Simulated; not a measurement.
**A computed series for VSi2: response to strain**

The parent structure is VSi₂ (space group P6_422, No. 181; a = 4.5334 Å, c = 6.3261 Å; weakly magnetic (sensitive to the mesh)). Axes: x lies along a and z along c of the hexagonal cell.

Strains are applied to the cell and any free atomic positions relax; under stress the whole cell relaxes.

The values are results of r2SCAN, no SOC, earlier PAW set, not measurements.

Notes on the quantities. pressure: mean of the normal stresses, compression positive; energy relative to the base: free energy F.

| change | shortest interatomic distance | pressure | magnetic state | energy relative to the base |
|---|---|---|---|---|
| base | 2.465 Å | 0.0 GPa | weakly magnetic (sensitive to the mesh) | 0 meV/atom |
| isotropic strain −0.95 % | 2.442 Å | ? | non-magnetic | ? |
| uniaxial strain ε_xx = −1.14 % | 2.461 Å | 2.1 GPa | weakly magnetic (sensitive to the mesh) | +2.1 meV/atom |
| uniaxial stress, 8 GPa compression along x | 2.464 Å | – | weakly magnetic (sensitive to the mesh) | +6.0 meV/atom |
| tensor shear ε_xz = +3.99 % | 2.429 Å | 0.6 GPa | weakly magnetic (sensitive to the mesh) | +36 meV/atom |

Question: What belongs in the blanks?

Answer: 
- isotropic strain −0.95 %, pressure: 5.8 GPa
- isotropic strain −0.95 %, energy relative to the base: +6.2 meV/atom

Other magnetic orders, which the real material may have, were not ruled out. Without a gap, meshes like the base's 12×12×8 leave anisotropic stresses uncertain by several tenths of a GPa, and small strain energies with them. Stability under load was not tested beyond the relaxation. Seeded moments were not kept for isotropic strain −0.95 % and the base.
